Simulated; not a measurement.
Where the default PAW files enter, the runs use the earlier of the program's two default sets.

Input:

```
CELL_PARAMETERS angstrom
      4.80503     0.00000     0.00000
     -2.40252     4.16128     0.00000
      2.40251     1.38709     4.37208
ATOMIC_POSITIONS crystal
  Al 0.70420 0.85210 0.44370
  Al 0.29580 0.14790 0.55630
  Al 0.29580 0.64790 0.05630
  Al 0.70420 0.35210 0.94370
  O  0.50000 0.44386 0.75000
  O  0.50000 0.55614 0.25000
  O  0.80614 0.05614 0.75000
  O  0.19386 0.94386 0.25000
  O  0.19386 0.75000 0.75000
  O  0.80614 0.25000 0.25000
```

Space group of this cell: R-3c, corundum. The cell is taken as given; by r2SCAN its mean pressure is -7.1 GPa.

The current runs along the normal of the first two printed vectors, the (001) plane. All runs by the program, plane waves and PAW, without spin-orbit coupling; the base is r2SCAN.

```json
[
 {"run": "base", "mean pressure (GPa)": "-7.1", "gap (eV)": "6.76", "mid-gap κ (1/Å)": "0.392"},
 {"run": "all lengths scaled by 0.98", "mean pressure (GPa)": "8.6", "gap (eV)": "[?]", "mid-gap κ (1/Å)": "[?]"},
 {"run": "all lengths scaled by 1.02", "mean pressure (GPa)": "-19.1", "gap (eV)": "6.02", "mid-gap κ (1/Å)": "0.362"},
 {"run": "lda in place of r2scan", "mean pressure (GPa)": "-11.6", "gap (eV)": "5.82", "mid-gap κ (1/Å)": "0.362"},
 {"run": "lengths across the current scaled by 0.98, ions clamped", "mean pressure (GPa)": "3.2", "gap (eV)": "7.29", "mid-gap κ (1/Å)": "0.410"},
 {"run": "lengths across the current scaled by 1.02, ions clamped", "mean pressure (GPa)": "-15.6", "gap (eV)": "6.12", "mid-gap κ (1/Å)": "0.372"},
 {"run": "lengths along the current scaled by 0.97, ions clamped", "mean pressure (GPa)": "0.0", "gap (eV)": "6.89", "mid-gap κ (1/Å)": "0.409"},
 {"run": "lengths along the current scaled by 1.03, ions clamped", "mean pressure (GPa)": "-13.1", "gap (eV)": "[?]", "mid-gap κ (1/Å)": "[?]"},
 {"run": "pbesol in place of r2scan", "mean pressure (GPa)": "-4.9", "gap (eV)": "[?]", "mid-gap κ (1/Å)": "[?]"}
]
```

Q: Fill in the missing entries.

A: 
- all lengths scaled by 0.98, gap (eV): 7.55
- all lengths scaled by 0.98, mid-gap κ (1/Å): 0.423
- lengths along the current scaled by 1.03, ions clamped, gap (eV): 6.35
- lengths along the current scaled by 1.03, ions clamped, mid-gap κ (1/Å): 0.374
- pbesol in place of r2scan, gap (eV): 5.78
- pbesol in place of r2scan, mid-gap κ (1/Å): 0.357
